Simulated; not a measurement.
This concerns the formation energy of ZnSnS3 (R3c) from the elements. Reaction: 3 S (Fddd) + Zn (hcp) + Sn (white tin) → ZnSnS3 (R3c). Negative: the products are lower in energy. The value is per atom of the solid.

ZnSnS3 (R3c), 10 atoms in the cell; this is a structure built by hand that this text hasn't matched to a measured one, k-point mesh 6×6×6 on the run's own vectors.
```xyz
10
Lattice="-3.1820 5.5114 0.0000 -6.3640 0.0000 0.0000 -3.1820 1.8371 5.7062" Properties=species:S:1:pos:R:3 pbc="T T T"
Zn    -3.1820     1.8371     0.4634
Zn    -9.5460     5.5114     3.3165
Sn    -3.1820     1.8371     5.4243
Sn    -6.3640     3.6743     2.5712
S     -4.4504     3.7553     4.4077
S     -7.2506     1.9765     4.4077
S     -7.3910     5.2910     4.4077
S     -5.3370     1.6167     1.5546
S     -8.6594     3.8136     1.5546
S     -5.0956     5.5924     1.5546
```

S (Fddd), 32 atoms in the cell, k-point mesh 4×4×4 on the run's own vectors. Conventional cell: a = 10.3211 Å, b = 12.6924 Å, c = 24.3750 Å, α = β = γ = 90.00°.

Zn (hcp, P6₃/mmc), 2 atoms in the cell, k-point mesh 30×30×12 on the run's own vectors. Conventional cell: a = b = 2.6183 Å, c = 4.8027 Å, α = β = 90.00°, γ = 120.00°.

Sn (white tin, I4₁/amd), 2 atoms in the cell, k-point mesh 22×22×22 on the run's own vectors. Conventional cell: a = b = 5.863 Å, c = 3.168 Å, α = β = γ = 90.00°.

All numbers come from an electronic-structure code, plane waves with PAW, the program's default PAW set, cutoff 500 eV. The structures are at rest with PBE+D3(BJ); other levels are single points on them. Neutral cells; Fermi-Dirac smearing of at most 0.10 eV in the solids, energies taken to zero width. The lattices are those relaxed with PBE+D3(BJ), so at other levels the solids can be strained. Larger cells are relaxed from a start prepared with the learned potential CHGNet, on a coarser mesh till forces fall under 0.03 eV/Å, which some starts already meet. A dispersion term (D3(BJ), or D4 for r2SCAN) was computed beside these levels and is taken off wherever the name lacks it. Static lattices, no vibrational contributions. No structure search was made; lower ones may exist. Spin-orbit coupling is left out.

Question: Give the value at the level r2SCAN.

Answer: -0.55 eV/atom, for 3 S (Fddd) + Zn (hcp) + Sn (white tin) → ZnSnS3 (R3c).
